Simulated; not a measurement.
An input for TaSe2 alone, frozen as in its 1×1 stack with WTe2, whose shared cell stretches the layer (TaSe2 trigonal-prismatic (1H)):

Input:
```yaml
crystal:
  lattice:
    - [3.510164251, 0.0, 0.0]
    - [-1.755082125, 3.039891413, 0.0]
    - [0.0, 0.0, 28.08]
  atoms:
    - { symbol: Se, position: [0.333333333, 0.666666667, 0.560438072] }
    - { symbol: Ta, position: [0.666666667, 0.333333333, 0.619254862] }
    - { symbol: Se, position: [0.333333333, 0.666666667, 0.678325849] }
  symmetry: { detect: true }
basis:
  ecutwfc: 500
  ecutrho_ratio: 4
  xc_grid: 4
kpoints:
  mp_grid: { grid: [15, 15, 1] }
hamiltonian:
  xc: r2scan
  dispersion: none
  pseudopotentials: { kind: paw }
scf:
  n_extra_bands: 15
  occupations: { method: fermi_dirac, width: 0.05 }
  convergence: { dr2_threshold: 0.000000001 }
output:
  eigenvalues: true
efield:
  axis: 3
  dipole_correction: true
```

The numbers are results of r2SCAN (plane waves to 500 eV, PAW), not measurements. No spin–orbit coupling; the runs are not spin-polarised. Its k-point mesh 15×15×1, Fermi–Dirac width 0.05 eV. A dipole correction is on.

Q: Write the closing report of this run, without the band table and long remarks, to eight decimals at most.

A: 
```
SCF converged after 12 iterations
an eigenvalue changed by more than its tolerance at an iteration that met the thresholds in force, so the SCF went on 2 times, its first undamped step at …
Free energy (F): -20903.296794 eV
Harris-Foulkes:  -20903.296794 eV  (|F-HF|=1.24e-10)
Internal energy: -20903.276135 eV  (E = F + TS)
E sigma→0 (E₀):  -20903.286464 eV
Entropy (-TS):   -0.020660 eV (-6.887 meV/atom)
Fermi energy:    -1.902969 eV
Dipole field:    D = -0.000453 V/Å  (p = -0.000750 e·Å, saw-weighted, corrected)
Work function:   Φ+ = 5.5721 eV   Φ− = 5.5594 eV
Levels:          The Fermi level and band energies are counted from a zero that moves with the ramp; work functions are not
--- Per-component energies (eV) ---
  E_band       = -1494.278802
  E_kinetic    = 603.268161
  E_local      = -59125.686531  (includes V_loc(G=0)·N_el)
  E_nonlocal   = -1176.741473
  E_hartree    = 29161.415579
  E_xc         = -400.889314
  E_vxc        = -433.273888  (∫ρ·V_xc dr)
  E_paw        = -12272.640227  (= ΣΔE_a)
  E_vpaw       = 293.693316  (= ΣTr[D̂ρ^β])
  E_aug_tail   = -0.000326  (compensation charges beyond the density's cutoff)
  E_vtau       = 21.630644  (kinetic-family band-sum trace: ∫τ·v_τ [+ j·A + Jᵃ·Aᵃ] dr)
  E_efield     = 0.000000  (sawtooth field / dipole correction)
  E_vefield    = -0.000021  (∫n·V_field dr)
  E_ewald      = 22312.283817
  E_core_change = -4.285821  (= ΣΔE_core)
  E_smearing   = -0.020660  (= −TS)
  E_closure    = 0.000000  (closes the sum)
  Σ components = -20903.296794   (vs F -20903.296794, Δ=0.00e0)
```

Cost: very roughly 110 core-seconds.
